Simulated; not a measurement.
# Worked example: self-consistent single point of TiCu₂NiO₄ (R-3m, 8 atoms in the cell) in the unnamed code

Computed with PBEsol+U, harder PAW files (source: dft) made with PBE (plane waves; the unnamed code).

Input as run:

Unnamed-code input:
```yaml
# TiCu2NiO4
crystal:
  lattice:
    - [1.510690, 0.872197, 11.516720]
    - [-1.510690, 0.872197, 11.516720]
    - [0.000000, -1.744395, 11.516720]
  atoms:
    - { symbol: Ti, position: [0.000000, 0.000000, 0.000000], spin: 1.0 }
    - { symbol: Cu, position: [0.751517, 0.751517, 0.751517] }
    - { symbol: Cu, position: [0.248483, 0.248483, 0.248483] }
    - { symbol: Ni, position: [0.500000, 0.500000, 0.500000], spin: 2.0 }
    - { symbol: O, position: [0.196500, 0.196500, 0.196500] }
    - { symbol: O, position: [0.803500, 0.803500, 0.803500] }
    - { symbol: O, position: [0.697177, 0.697177, 0.697177] }
    - { symbol: O, position: [0.302823, 0.302823, 0.302823] }
basis:
  ecutwfc: 68.4 Ry
kpoints:
  mp_grid: { grid: [7, 7, 7] }
hamiltonian:
  xc: pbesol
  pseudopotentials: { kind: paw, source: dft }
  hubbard:
    sites:
      - { species: Ni, l: d, u_eff: 6.2 }
    projectors: ortho-atomic
magnetization:
  spin_polarized: true
scf:
  occupations: { method: cold, width: 0.0073 Ry }
output:
  forces: true
  eigenvalues: true
  stress: true
```

Output (repeated stretches shortened):

```
WARN dft: RAYON_NUM_THREADS=1 ignored (pool sized by the plan → 1); use --threads N
basis.fft_grid_basis auto: the FFT boxes are laid along the combinations [[1, 0, -1], [0, 1, -1], [0, 0, 1]] of the cell's own vectors, 3.021, 3.021 and 11.648 …
Pseudopotentials: kind: paw
Pseudopotential: Ti, paw, valence charge 12
Pseudopotential: Cu, paw, valence charge 19
Pseudopotential: Ni, paw, valence charge 18
Pseudopotential: O, paw, valence charge 6
Crystal: 8 atoms, lattice volume = 91.048 Å³
Basis set: ecut = 930.6294096127897 eV, 5895 PW (Γ), FFT grids on a1−a3, a2−a3, a3, exchange–correlation on 72×72×270 points (8 copies of the dense FFT grid, shifted against one another)
Bands: 57, of which v1, the nominal top of the filled ones, is band 46 counted from 1 (45 counted from 0)
Symmetry: 12 space group operations
Space group: R-3m (ITA 166), of the structure as read, at distance tolerance 4.5e-5 Å
Magnetic group: BNS 166.97 (UNI 1327), of the structure as read, at distance tolerance 4.5e-5 Å
k-points: 44 of 343
PAW frozen core: Ti, regenerated for the run's functional, and the local potential with it
PAW frozen core: Cu, regenerated for the run's functional, and the local potential with it
PAW frozen core: Ni, regenerated for the run's functional, and the local potential with it
PAW frozen core: O, regenerated for the run's functional, and the local potential with it
Initial density: superposition of atomic densities (chi_scale 0.1, normalization cell, long waves kept (reshape's long-wave potential 0.35 eV rms))
Starting moments: Σ|m| = 3 μB on 2 of 8 sites
Initial wavefunctions: pseudopotential atomic-orbital guess
Eigensolver: davidson
Functional: x = pbesol(κ = 0.804, μ = 0.12345679012345678), c = pbesol(β = 0.046)
SCF iter   1: F=—  HF=-23702.126857 eV  |F-HF|=—  |Δ(HF+E_count)|=         —  Δρ=1.58e-1 (↑6.65e-2 ↓1.58e-1)  dr2=5.16e1  dr2_m=3.67e0  M=1.022 μB ∫|m|=1.146 μB  β_m=0.30  ethr=3.10e-3  ⟨swp⟩=7.0  Hψ=17290  notcnv=0
all-band conjugate gradients solve this SCF's bands
preconditioner: auto → Resta (q_TF=auto, 2.733 Å⁻¹)
spin=Collinear: Resta preconditioning applied to the charge; magnetization (m = ρ↑ − ρ↓) channel mixes plain (no charge-response kernel on spin).
SCF iter   2: F=—  HF=-23698.411443 eV  |F-HF|=—  |Δ(HF+E_count)|=    3.72e0  Δρ=1.63e-1 (↑5.51e-2 ↓1.63e-1)  dr2=9.85e1  dr2_m=3.25e0  M=3.710 μB ∫|m|=3.742 μB  β_m=0.30  ethr=3.10e-3  ⟨swp⟩=3.1  Hψ=11383  notcnv=0  defer=223
preconditioner: auto → Kerker (q_TF=auto, 2.733 Å⁻¹)
   [... lines left out ...]
SCF iter  28: F=—  HF=-23698.477903 eV  |F-HF|=—  |Δ(HF+E_count)|=   9.10e-7  S|Δr|=    0.00e0  Δρ=2.34e-5 (↑2.12e-5 ↓2.34e-5)  dr2=1.00e-6  dr2_m=1.17e-7  M=1.996 μB ∫|m|=2.496 μB  β_m=0.46  ethr=3.63e-9  ⟨swp⟩=2.3  Hψ=7984  notcnv=0  defer=224
SCF iter  29: F=—  HF=-23698.477903 eV  |F-HF|=—  |Δ(HF+E_count)|=   3.25e-7  S|Δr|=    0.00e0  Δρ=1.24e-5 (↑1.24e-5 ↓1.06e-5)  dr2=7.51e-8  dr2_m=6.63e-8  M=1.996 μB ∫|m|=2.496 μB  β_m=0.61  ethr=1.09e-10  ⟨swp⟩=9.4  Hψ=22802  notcnv=0
SCF iter  30: F=—  HF=-23698.477903 eV  |F-HF|=—  |Δ(HF+E_count)|=   1.31e-7  S|Δr|=    0.00e0  Δρ=5.36e-6 (↑4.60e-6 ↓5.36e-6)  dr2=2.52e-7  dr2_m=4.00e-9  M=1.996 μB ∫|m|=2.496 μB  β_m=0.67  ethr=8.16e-11  ⟨swp⟩=3.8  Hψ=14005  notcnv=0
SCF iter  31: F=-23698.477903 eV  HF=-23698.477903 eV  |F-HF|=1.69e-8  |Δ(HF+E_count)|=   1.26e-8  S|Δr|=    0.00e0  Δρ=2.42e-6 (↑1.26e-6 ↓2.42e-6)  dr2=2.02e-8  dr2_m=8.27e-10  M=1.996 μB ∫|m|=2.496 μB  ethr=8.16e-11  ⟨swp⟩=2.0  Hψ=13898  notcnv=0
SCF 1 converged in 31 iterations: F = -23698.477903 eV  dr2 = 2.02e-8
the last iteration of the SCF fills more bands at one k-point than at another: 46 at σ=↑ k=1 and 47 at σ=↑ k=0 …
Stability not checked (fill_not_monotonic)
SCF converged after 31 iterations
Magnetization: 1.9957 μB (46.9978 up, 45.0022 down)
Absolute magnetization: 2.5002 μB (∫|ρ↑−ρ↓|, with the PAW one-centre terms)
Spin contamination: 0.2899 ħ² per cell (⟨S²⟩ above its minimum at these occupations)
Per-site moments (μB) at R_I (Å): [(0.392831895966405, 0.8407431225878547), (-0.03418120464253254, 0.7408586490030004), (-0.03418120464253261, 0.7408586490030004), (1.5221667690965957, 0.8357936912730324), (-0.0638803538023625, 0.7408586490030004), [...]
Free energy (F): -23698.477903 eV
Harris-Foulkes:  -23698.477903 eV  (|F-HF|=1.69e-8)
Internal energy: -23698.477885 eV  (E = F + TS)
E sigma→0 (E₀):  -23698.477897 eV
Entropy (-TS):   -0.000018 eV (-0.002 meV/atom)
Fermi energy:    10.980264 eV
Step filling:    the computed levels leave a gap of 0.0040 eV = 0.0 smearing widths
--- Per-component energies (eV) ---
  E_band       = -1519.188017
  E_kinetic    = 3249.064091
  E_local      = -18593.595897  (includes V_loc(G=0)·N_el)
  E_nonlocal   = 2177.048391
  E_hartree    = 6605.550581
  E_xc         = -939.495218
  E_vxc        = -1224.679196  (∫ρ·V_xc dr)
  E_hubbard    = 1.289696  (on-site DFT+U / exact-exchange correction)
  E_vhub       = -22.974242  (the Hubbard potential's part of the band-sum identity)
  E_paw        = -5673.306051  (= ΣΔE_a)
  E_vpaw       = -315.161361  (= ΣTr[D̂ρ^β])
  E_aug_tail   = 0.000284  (compensation charges beyond the density's cutoff)
   [... lines left out ...]
       -4.967098       0.000000       0.000000
        0.000000      -4.967098       0.000000
        0.000000       0.000000      -7.825790
  P = ⅓ Tr σ = -5.9200 GPa (-59.200 kbar)
  The stress holds the Pulay correction. Without it, at fixed plane waves, as pw.x and ABINIT print it: P = -5.9330 GPa
--- Band table (eV; the first three rows and the last of 88) ---
  k-point 0 ↑: bands = ["-100.8010", "-100.8010", "-92.6912", "-58.5419", "-58.5419", "-58.2277", "-58.2277", "-58.2277", "-58.2277", "-53.2259", "-53.2259", "-53.1236", "-47.5420", "-23.9497", "-23.7173", "-23.7173", "-9.8050", "-8.5972", [...]
  k-point 1 ↑: bands = ["-100.8009", "-100.8009", "-92.6909", "-58.5417", "-58.5417", "-58.2296", "-58.2296", "-58.2282", "-58.2282", "-53.2293", "-53.2268", "-53.1232", "-47.5301", "-23.9267", "-23.8184", "-23.7367", "-9.5971", "-8.6536", [...]
  k-point 2 ↑: bands = ["-100.8006", "-100.8006", "-92.6904", "-58.5413", "-58.5413", "-58.2337", "-58.2337", "-58.2293", "-58.2293", "-53.2368", "-53.2286", "-53.1222", "-47.5033", "-24.0413", "-23.8718", "-23.7801", "-9.1647", "-8.7374", [...]
  k-point 43 ↓: bands = ["-100.8467", "-100.8467", "-90.7216", "-58.5989", "-58.5989", "-58.2671", "-58.2671", "-58.2658", "-58.2658", "-51.2862", "-51.2834", "-51.2391", "-47.0286", "-23.3849", "-23.3420", "-23.2582", "-9.5652", "-8.6343", [...]
Occupation matrices written to occupation_matrices
```

The run converged in 31 iterations.

The starting cell comes from a database of computed structures (which also holds hypothetical and non-ambient phases and stackings), without a prior relaxation at this level. The magnetic order is the one reached from the typed start; others were not searched systematically. With U or open f shells several self-consistent states can exist. With a pressure of about -6 GPa the cell is away from its equilibrium volume at this level. The unnamed code's pressure includes its estimate of the finite-basis (Pulay) stress.

These are the values that this program gave, and no reference: magnets with a U can end in a higher state.

Cost on one core of a shared machine: roughly 3 min.
